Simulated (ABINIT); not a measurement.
Input and output of a self-consistent single point for InF3 (R-3c, 8 atoms in the cell) (ABINIT).

Computed with LDA (PW92), PAW (JTH v2.0 LDA PAW) (plane waves; ABINIT).

The change in words: lattice scaled by 0.98. Reference geometry:
```
InF3
1.0
    2.60214     1.50235     4.90751
   -2.60214     1.50235     4.90751
    0.00000    -3.00469     4.90751
In F
2 6
Direct
  0.50000   0.50000   0.50000
  0.00000   0.00000   0.00000
  0.39571   0.75000   0.10429
  0.60429   0.25000   0.89571
  0.10429   0.39571   0.75000
  0.89571   0.60429   0.25000
  0.75000   0.10429   0.39571
  0.25000   0.89571   0.60429
```

Reference input (self-consistent single point, DFT, LDA (PW92), plane waves, PAW (JTH v2.0 LDA PAW)): pseudos = [In.LDA_PW-JTH.xml, F.LDA_PW-JTH.xml]; ecut = 653 eV; pawecutdg = 1306 eV; pawxcdev = 0; ixc = 7; occopt = 3; tsmear = 0.05 eV; ngkpt = 5 5 5; nshiftk = 1; shiftk = 0 0 0; potentials = JTH v2.0 LDA PAW; nband = 43. This run's input differs from it in these lines:

```diff
@@ -3,7 +3,7 @@
 pseudos "In.LDA_PW-JTH.xml, F.LDA_PW-JTH.xml"
-acell 10.8740234299 10.8740234299 10.8740234299
+acell 10.6565429941 10.6565429941 10.6565429941
 rprim
-         0.4522090277    0.2610830039    0.8528438663
-        -0.4522090277    0.2610830039    0.8528438663
-        -0.0000000000   -0.5221660077    0.8528438663
+         0.4522089963    0.2610829857    0.8528438885
+        -0.4522089963    0.2610829857    0.8528438885
+         0.0000000000   -0.5221659715    0.8528438885
 natom 8
@@ -23,2 +23,3 @@
 pawecutdg 1306 eV
+pawovlp -1
 pawxcdev 0
```

The program printed (abridged):

```
--- !BeginCycle
solver: {iscf: 17, nstep: 80, nline: 4, wfoptalg: 10, }
tolerances: {tolvrs: 1.00E-12, }
...

     iter   Etot(hartree)      deltaE(h)  residm     nres2
 ETOT  1  -262.76266407512    -2.628E+02 1.188E-01 8.318E+01
 ETOT  2  -262.82179206887    -5.913E-02 7.157E-03 3.920E+01
 ETOT  3  -262.79891032797     2.288E-02 3.685E-03 2.745E+00
 ETOT  4  -262.79690473375     2.006E-03 1.226E-03 5.072E-02
 ETOT  5  -262.79688414396     2.059E-05 1.528E-03 4.952E-03
   [... 5 lines left out ...]
 ETOT 11  -262.79687367418    -5.895E-11 1.965E-04 1.304E-09
 ETOT 12  -262.79687367419    -1.421E-12 1.979E-04 1.885E-10
 ETOT 13  -262.79687367419    -1.705E-13 1.603E-04 6.833E-12
 ETOT 14  -262.79687367418     2.103E-12 9.368E-05 2.821E-13
 At SCF step   14       nres2   =  2.82E-13 < tolvrs=  1.00E-12 =>converged.

 Cartesian components of stress tensor (hartree/bohr^3)
  sigma(1 1)= -7.51233328E-05  sigma(3 2)=  4.12491222E-13
  sigma(2 2)= -7.51233320E-05  sigma(3 1)=  0.00000000E+00
  sigma(3 3)= -7.85584811E-05  sigma(2 1)=  0.00000000E+00

 ----iterations are completed or convergence reached----

 reduced coordinates (array xred) for    8 atoms
       0.500000000000      0.500000000000      0.500000000000
       0.000000000000      0.000000000000      0.000000000000
       0.395710000000      0.750000000000      0.104290000000
       0.604290000000      0.250000000000      0.895710000000
       0.104290000000      0.395710000000      0.750000000000
       0.895710000000      0.604290000000      0.250000000000
   [... lines left out ...]
 Fermi (or HOMO) energy (eV) =   1.73912   Average Vxc (eV)= -10.25564
   [... lines left out ...]
'-kT*entropy'       : -5.50464228169341E-15
total_energy        : -2.62796873644871E+02
total_energy_eV     : -7.15106660595851E+03
...

-Cartesian components of stress tensor (GPa)         [Pressure=  2.2439E+00 GPa]
- sigma(1 1)= -2.21020439E+00  sigma(3 2)=  1.21359087E-08
- sigma(2 2)= -2.21020436E+00  sigma(3 1)=  0.00000000E+00
- sigma(3 3)= -2.31126992E+00  sigma(2 1)=  0.00000000E+00

 Calculation completed.
```

The run converged in 14 iterations. Against the reference run the free energy falls by 5.6 meV/atom, the pressure goes from -4.89 to 2.24 GPa, the largest force goes from 0.225 to 0.171 eV/Å and the gap on the mesh goes from 3.998 to 4.381 eV.

The starting cell comes from a database of computed structures (which also holds hypothetical and non-ambient phases and stackings), without a prior relaxation at this level. For this run, on top of that: lattice scaled by 0.98.

Cost on one core of a shared machine: roughly 3 min.
